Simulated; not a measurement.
The reference is GeS in the GeS type structure (space group Pnma, No. 62; a = 10.661 Å, b = 3.681 Å, c = 4.356 Å; layered, stacked along the Cartesian x axis).

Levels (PAW): PBE-D3(BJ) (420 eV, no spin-orbit coupling); HSE06 (420 eV, without spin-orbit coupling).

Its gap is 1.24 eV with PBE-D3(BJ) and 1.80 eV with HSE06.

It is then changed as follows: the layers are restacked (one layer a cell, next layer shifted by [1/2, 1/2], start Imm2; a/√3 is a third of the long diagonal of a hexagonal layer's cell, and shifts in brackets are in units of the in-plane vectors) and relaxed.

With PBE-D3(BJ) the gap becomes 0.25 eV.

Q: If the HSE06 correction stayed the same, what would the HSE06 gap be, and what does the HSE06 run give?

A: A rigid correction of +0.56 eV gives 0.81 eV. The HSE06 run gives 0.70 eV, so the correction itself changes by -0.11 eV.

Single points use the geometry relaxed with PBE-D3(BJ). HSE06 gaps are upper bounds (no full band path). Stability against distortions was not tested. The program warned that a D3 coordination switch lies within reach, so dispersion energies are less smooth here. The zero or small gap of GeS can change with the level of theory.
